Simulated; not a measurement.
Ti, response to strain

Take Ti in the hcp (Mg type) structure (space group P6_3/mmc, No. 194; a = 2.939 Å, c = 4.654 Å; relaxed with 0.1 eV smearing) as the base. Axes: x lies along a and z along c of the hexagonal cell.

Strains are applied to the cell and any free atomic positions relax; under biaxial strain the out-of-plane vector relaxes too.

Levels (PAW, earlier PAW set): PBE (420 eV, no spin-orbit coupling); r2SCAN (500 eV, without spin-orbit coupling); PBE+SOC (420 eV, with spin-orbit coupling).

Pressures by level, all at the geometries relaxed with PBE:

| case | PBE | r2SCAN | PBE+SOC |
|---|---|---|---|
| base | 0.0 GPa | -0.5 GPa | 0.0 GPa |
| biaxial strain −0.64 %, plane normal [001], relaxed out of plane | 0.8 GPa | ___ | 0.8 GPa |
| uniaxial strain ε_xx = −0.43 % | 0.5 GPa | 0.0 GPa | 0.5 GPa |
| uniaxial strain ε_xx = +5.62 % | -5.5 GPa | ___ | -5.5 GPa |
| strain tensor (xx, yy, zz, yz, xz, xy) = (−0.49, −0.38, −2.41, −0.35, −0.35, +0.35) % | 3.9 GPa | ___ | 4.0 GPa |

What belongs in the blanks?


- biaxial strain −0.64 %, plane normal [001], relaxed out of plane, r2SCAN: 0.4 GPa
- uniaxial strain ε_xx = +5.62 %, r2SCAN: -6.2 GPa
- strain tensor (xx, yy, zz, yz, xz, xy) = (−0.49, −0.38, −2.41, −0.35, −0.35, +0.35) %, r2SCAN: 3.5 GPa

Single points use the geometry relaxed with PBE. Their cutoffs differ, which shifts pressures a little. Differences between runs with and without spin-orbit coupling are approximate. Stability against distortions was not tested. The runs without spin-orbit coupling are not spin-polarised.
